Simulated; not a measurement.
Al on the 1x1 (100) surface of rock-salt ZrN (cut with top plane N + Zr), one in a 2x2 cell, energies for each (42.2 Å²). Energies are against an atom of fcc Al, without zero-point or thermal terms; each row is named by its start.

Host crystal: rock-salt ZrN, a metal or without a clear band gap (PBE).

All values below come from PBE (plane waves to 420 eV, PAW).

Set-up: 33 atoms, 7.0 Å thick at the start under the adsorbate (thin: gaps and levels are the slab's own); mesh 5x5x1; 0.1 eV smearing; dipole correction on; 16 atoms held, the rest relaxed; each run with such symmetry as its start has; no spin, no spin-orbit, no U, no dispersion correction.

A negative adsorption energy means that the adsorbate is more stable on the surface than in its reference. Starts that drift may end in the same place. Heights count from the host atoms within 0.3 Å of the top one.

| starting site | E_ads (eV) | height (Å) | nearest host atom (Å) | bonded to | Δ work function (eV) | lateral drift (Å) |
|---|---|---|---|---|---|---|
| top N | 0.42 | 1.90 | N 1.98 | N + 4 Zr | 1.80 | 0.0 |
| top Zr | 2.45 | 3.00 | Zr 2.97 | Zr | 1.37 | 0.0 |
| hollow N-N-Zr-Zr | 1.64 | 2.22 | N 2.70 | 2 Zr | 1.31 | 0.0 |
| bridge N-Zr (span 2.3 Å) | 0.42 | 1.90 | N 1.98 | N + 4 Zr | 1.80 | 1.1 |
